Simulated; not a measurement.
# BP: energy against volume

BP (zinc blende, F-43m, 11.671 Å³/atom at rest, cube axes along x, y and z) under an equal strain ε along all three axes. r2SCAN in a plane-wave DFT program (PAW, default set), 500 eV, 12×12×12 Γ-centred mesh, Fermi-Dirac smearing 0.05 eV; ions are relaxed within the symmetry of each cell.

Here V stands for volume and E for E less E0.

| volume (Å³/atom) | E less E0 (meV/atom) | pressure (GPa) |
|---|---|---|
| 10.651 | ? | ? |
| 10.984 | 23.46 | 11.50 |
| 11.153 | 13.01 | 8.36 |
| 11.324 | 5.70 | 5.40 |
| 11.496 | 1.40 | 2.62 |
| 11.671 | 0.00 | 0.00 |
| 11.846 | 1.37 | -2.47 |
| 12.024 | 5.41 | -4.79 |
| 12.204 | 12.01 | -6.96 |
| 12.385 | 21.05 | -9.00 |

Fit E of the 9 rows that show it with the third-order Birch-Murnaghan form, a cubic in V^(-2/3). With u = V^(-2/3) - 0.194, the rows have u = 0.008376, 0.006327, 0.004305, 0.002322, 0.000355, -0.001564, -0.003468, -0.005346, -0.007189. Least squares gives E = 0.050 - 267.18·u + 367497·u² - 228788·u³. Residuals (row less fit): 0.000, -0.003, 0.008, -0.008, -0.001, 0.002, 0.004, -0.006, 0.001; standard error 0.006 (degrees of freedom: 5). Its minimum lies at u = 0.000364, so V0 = (0.194364)^(-3/2) = 11.67. There d²E/du² = 734500 and d³E/du³ = -1373000, so B0 = (4/9) × 11.67^(-7/3) × 734500 × 0.160218 = 169 GPa (the last factor turns the table's units into GPa).

Question: What does the fit predict for E at V = 10.651, and how far is the calculated value from it?

Answer: u = 0.012573, so E = 0.050 - 267.18 × 0.012573 + 367497 × 0.012573² - 228788 × 0.012573³ = 54.330 meV/atom. The calculation gives 54.30 meV/atom, 0.030 meV/atom below the prediction (0.1 % of the range of E in the table). The row lies outside the fitted rows, so this is an extrapolation. From the scatter of the fitted rows alone, a prediction at this place has a standard error of 0.030 meV/atom, so the miss is 1.0 times that. Rounding the volumes to 0.001 Å³/atom can alone shift the prediction by as much, so the miss and its sign show no real departure from the fitted form.

Other structures, which can take over under pressure, weren't tried. Rows are the converged runs of the series near zero and its far end; series whose fitted rows scatter by over a few per cent of the range, as at a crossing or softening among them, aren't shown in this form.
